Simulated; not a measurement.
# LaGaO₃ (Imma, No. 74, 10 atoms in the cell; start mp-556983; a measured phase of this formula has another space group): band gap by level of theory

No measured value is used here.

```
level (code)                                      value (eV)  cell (Å³/atom)
-------------------------------------------  ---------------  --------------
LDA                                            3.68           11.35
PBEsol+SOC                          3.48 (indirect)           11.69
r²SCAN+SOC                          4.23 (indirect)           11.69
dielectric-dependent PBEsol hybrid                …           11.69
PBE0                                           5.99           11.69
```

### Question
Complete the blanks.

### Answer

- dielectric-dependent PBEsol hybrid, value (eV): 5.36

Computed values are for a static lattice. Levels without +SOC have no spin–orbit coupling; where heavier elements are present it shifts gaps, mostly down, and can invert bands.  The dielectric-dependent PBEsol hybrid took an exact-exchange fraction of 0.196 (1/ε∞ as computed). PBEsol+SOC, r²SCAN+SOC: the gap is read on the k mesh or supercell of the run alone and can be too large. Values are at the PBEsol cell; LDA at the level's own relaxed cell. Cutoffs and k meshes differ between the levels. The program's density-functional and Hartree–Fock values are scalar-relativistic unless marked +SOC, with PAW data made under PBE.

A start named mp-… is a Materials Project structure, which need not be a measured phase.
